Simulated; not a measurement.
**Band offsets of MgO against GaN**

Offsets in eV, MgO less GaN, by the potential line-up in superlattices of n layers of GaN and m of MgO; lattices are PBE's; HSE06 edges stand on the PBE line-up; where a layer carries a field, the mean of both interfaces. Materials are held in the type named, stable or not.

Levels used, each named beside its values: PBE (plane waves to 420 eV, PAW); HSE06 (plane waves to 420 eV, PAW). Geometries and values that name no level are of the first. No spin–orbit coupling; PBE gaps are too small against experiment. HSE06 ran on meshes of its own (6×4×4, 4×4×6); its edges and gaps are taken over the mesh and over extra points off it, mostly where PBE has its edges.

```
type and plane        in-plane lattice  n/m  interfaces  ΔEv PBE  ΔEc PBE  ΔEv HSE06  ΔEc HSE06
--------------------  ----------------  ---  ----------  -------  -------  ---------  ---------
(1) wurtzite (10-10)               GaN  4/4       plain    -1.96        –      -2.37      -0.17
(2) wurtzite (10-10)               ZnO  4/4       plain    -2.00        –      -2.41      -0.05
(3) wurtzite (11-20)               GaN  7/7       plain        …        –          …          …
```

Question: Fill in the missing entries.

Answer: 
- (3) wurtzite (11-20), ΔEv PBE: -2.05
- (3) wurtzite (11-20), ΔEv HSE06: -2.46
- (3) wurtzite (11-20), ΔEc HSE06: -0.27
